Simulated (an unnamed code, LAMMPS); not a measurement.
Ge well of 20 atomic layers along [001] in random Si0.3Ge0.7, interfaces graded over 8 layers

Cell 17.02 × 17.02 × 63.17 Å, Si129Ge663, 792 atoms. Prepared with Tersoff's 1989 multicomponent potential (SiCGe.tersoff) in LAMMPS: minimisation of the atomic positions in a fixed cell, which this potential finds under about 3 GPa of tension. 

That structure was relaxed on in the same fixed cell with PBE, support functions at accuracy medium on the grid of 370 eV (unnamed code). Basis: localised support functions (accuracy medium) on a full density matrix. k-points: zone centre alone; occupations: Fermi-Dirac, 0.010 eV; spin polarisation not allowed. Scalar-relativistic, no spin-orbit coupling.

### Question
What does DFT change in the classical structure?

### Answer
The energy falls by 0.4 meV an atom over 3 steps; atoms move by 0.033 Å root mean square, 0.07 Å at most.
| quantity | classical minimum | after DFT steps |
|---|---|---|
| 4-fold atoms (%) | 100.0 | 100.0 |
| spread of bond angles (°) | 0.9 | 1.1 |
